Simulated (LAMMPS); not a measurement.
Consider a straight 1/2<110> 60° mixed dislocation in Si (diamond structure), in a cylinder of radius 90 Å (4882 atoms, line period 3.84 Å) whose rim holds the anisotropic elastic field, started compact, atoms shaken at the start, in the glide set (0 K).

Level of theory: classical force field (static), pair style tersoff, file SiCGe.tersoff (SiCGe.tersoff-Si(D)-Ge) (LAMMPS).

Burgers vector length 3.841 Å; C11, C12, C44 = 143, 75, 69 GPa.

```
Quantity                                                                                                 Result
------------------------------------------------------------------------------  -------------------------------
energy factor K of E = K b²/(4π) ln(r/b) + E_core, from anisotropic elasticity                         66.2 GPa
core energy at radius b                                                                               0.53 eV/Å
shear stress of a first short jump of the core                                                   7.1 to 7.9 GPa
cost                                                                            around 2.2 core-minutes (rough)
```

Potential: file SiCGe.tersoff of the LAMMPS distribution; its header cites Tersoff, Phys Rev B, 39, 5566 (1989).

Caution: a held rim pushes back on a moving core: stresses under about 20 MPa are upper bounds. Caution: potentials that reach first neighbours alone give the stacking fault next to no energy, so partial spacings and core energies hang on the start. Caution: a line period of one Burgers vector keeps the cores from the reconstructions that double the period.
